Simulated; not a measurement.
The work function (top / bottom face where they differ) in a series of structures.

Cell A: a slab of TiAl (P4/mmm) cut along (101), 29 atoms, rectangular cell of 4.96 × 5.65 Å (28.0 Å²), symmetry Pm within 0.02 Å, 15.0 Å thick under 16 Å of vacuum, in-plane vectors held at the crystal's; planes from bottom to top: Ti2Al2 × 7 | O; added, foreign or displaced atoms, above the top plane: O bound to 1 Al at 1.90 Å and 2 Ti at 1.93 Å; spin state with PBE: run without spin, k-point mesh 9×8×1.
```
CELL_PARAMETERS angstrom
      4.95755     0.00000     0.00000
      0.00000     5.64762     0.00000
      0.00000     0.00000    31.07831
ATOMIC_POSITIONS crystal
  Ti 0.48058 0.25000 0.26006
  Al 0.98367 0.00000 0.25526
  Ti 0.79852 0.25002 0.33245
  Al 0.29840 0.00000 0.33187
  Ti 0.12171 0.24998 0.40658
  Al 0.62162 0.00000 0.40692
  Ti 0.44228 0.25002 0.48160
  Al 0.94296 0.00000 0.48137
  Ti 0.76610 0.24972 0.55608
  Al 0.26652 0.00000 0.55619
  Ti 0.09065 0.25111 0.63029
  Al 0.59228 0.00000 0.63149
  Ti 0.41749 0.24268 0.70570
  Al 0.91827 0.00000 0.70690
  Ti 0.48058 0.75000 0.26006
  Al 0.98371 0.50000 0.25527
  Ti 0.79852 0.74998 0.33245
  Al 0.29846 0.50000 0.33188
  Ti 0.12171 0.75002 0.40658
  Al 0.62157 0.50000 0.40691
  Ti 0.44228 0.74998 0.48160
  Al 0.94302 0.50000 0.48143
  Ti 0.76610 0.75028 0.55608
  Al 0.26625 0.50000 0.55597
  Ti 0.09065 0.74889 0.63029
  Al 0.59163 0.50000 0.63116
  Ti 0.41749 0.75732 0.70570
  Al 0.90476 0.50000 0.70522
  O  0.24348 0.00000 0.73927
```

Cell B: a slab of TiAl (P4/mmm) cut along (101), 29 atoms, rectangular cell of 4.96 × 5.65 Å (28.0 Å²), symmetry Pm within 0.02 Å, 15.1 Å thick under 16 Å of vacuum, in-plane vectors held at the crystal's; planes from bottom to top: Ti2Al2 × 7 | O; added, foreign or displaced atoms, above the top plane: O bound to 1 Ti at 1.89 Å and 2 Al at 1.92 Å; spin state with PBE: run without spin, k-point mesh 9×8×1.
```yaml
crystal:
  lattice:
    - [4.95755, 0.00000, 0.00000]
    - [0.00000, 5.64762, 0.00000]
    - [0.00000, 0.00000, 31.07831]
  atoms:
    - { symbol: Ti, position: [0.48630, 0.25000, 0.26005] }
    - { symbol: Al, position: [0.98988, 0.99992, 0.25517] }
    - { symbol: Ti, position: [0.80537, 0.25000, 0.33218] }
    - { symbol: Al, position: [0.30451, 0.00014, 0.33177] }
    - { symbol: Ti, position: [0.12597, 0.25000, 0.40681] }
    - { symbol: Al, position: [0.62765, 0.99950, 0.40679] }
    - { symbol: Ti, position: [0.45137, 0.25000, 0.48081] }
    - { symbol: Al, position: [0.94863, 0.00029, 0.48133] }
    - { symbol: Ti, position: [0.76201, 0.25000, 0.55674] }
    - { symbol: Al, position: [0.27010, 0.99801, 0.55586] }
    - { symbol: Ti, position: [0.09790, 0.25000, 0.62799] }
    - { symbol: Al, position: [0.59168, 0.00293, 0.63087] }
    - { symbol: Ti, position: [0.36819, 0.25000, 0.70570] }
    - { symbol: Al, position: [0.88855, 0.99720, 0.70947] }
    - { symbol: Ti, position: [0.48720, 0.75000, 0.25987] }
    - { symbol: Al, position: [0.98988, 0.50008, 0.25517] }
    - { symbol: Ti, position: [0.80383, 0.75000, 0.33250] }
    - { symbol: Al, position: [0.30451, 0.49986, 0.33177] }
    - { symbol: Ti, position: [0.12913, 0.75000, 0.40629] }
    - { symbol: Al, position: [0.62765, 0.50050, 0.40679] }
    - { symbol: Ti, position: [0.44557, 0.75000, 0.48195] }
    - { symbol: Al, position: [0.94863, 0.49971, 0.48133] }
    - { symbol: Ti, position: [0.77726, 0.75000, 0.55557] }
    - { symbol: Al, position: [0.27010, 0.50199, 0.55586] }
    - { symbol: Ti, position: [0.08266, 0.75000, 0.63260] }
    - { symbol: Al, position: [0.59168, 0.49707, 0.63087] }
    - { symbol: Ti, position: [0.42221, 0.75000, 0.70030] }
    - { symbol: Al, position: [0.88855, 0.50280, 0.70947] }
    - { symbol: O, position: [0.05757, 0.25000, 0.74075] }
```

All numbers come from an electronic-structure code, plane waves with PAW, its PAW set soft_1, cutoff 420 eV, 500 eV for r2SCAN. The structures are at rest with PBE, within the held lattices; other levels are single points on them. Neutral cells; Fermi-Dirac smearing of at most 0.10 eV in the solids, energies taken to zero width. The lattices are those relaxed with PBE, so at other levels the solids can be strained, which adds to the spread. Larger cells are relaxed from a start prepared with the learned potential CHGNet till forces fall under 0.03 eV/Å, which some starts already meet. The structures are the rest points that the relaxations reached, not proven lowest. Values are for these cell sizes. A dispersion term ran beside these levels; it doesn't touch the electrons. Vacuum level less Fermi level; the slabs are metallic.

**Question.** What does r2SCAN give for the work function (top / bottom face where they differ) of each cell (eV)?

**Answer.** 
| system | r2SCAN |
|---|---|
| A | 4.63 / 4.37 |
| B | 4.39 |

With r2SCAN the top face's value of A exceeds that of B by 0.24 eV.

**Question.** Does the picture change with the functional?

**Answer.** 
```
system          PBE
------  -----------
A       4.56 / 4.30
B       4.36 / 4.30
```

With PBE the top face's value of A exceeds that of B by 0.2 eV.
